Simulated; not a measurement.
Phonon-limited resistivity of ScAl (Pm-3m) against temperature in μΩ·cm, PBEsol, DFPT electron-phonon coupling, linearised Boltzmann equation, harmonic crystal at a fixed cell.

```tsv
T	ρ
50 K	0.51
77 K	1.68
100 K	3.0
150 K	6.3
200 K	9.5
250 K	(withheld)
273 K	(withheld)
300 K	15.7
350 K	18.7
400 K	22
500 K	(withheld)
600 K	34
```

Question: Fill in the missing entries.

Answer: 
- 250 K, ρ: 12.6
- 273 K, ρ: 14.0
- 500 K, ρ: 28

A metal at this level (no band gap). Only scattering by harmonic phonons is included (no impurities, grain boundaries, electron-electron scattering or thermal expansion). Spin-orbit coupling is left out. Halving the electron mesh (24x24x24) moves the resistivity by up to 4 %. Smearing 0.20 eV; phonons on a 4x4x4 q mesh, which this run doesn't test and which matters most at low temperature.

Computed structure, not matched to a measured one here, so possibly hypothetical: ScAl (Pm-3m).
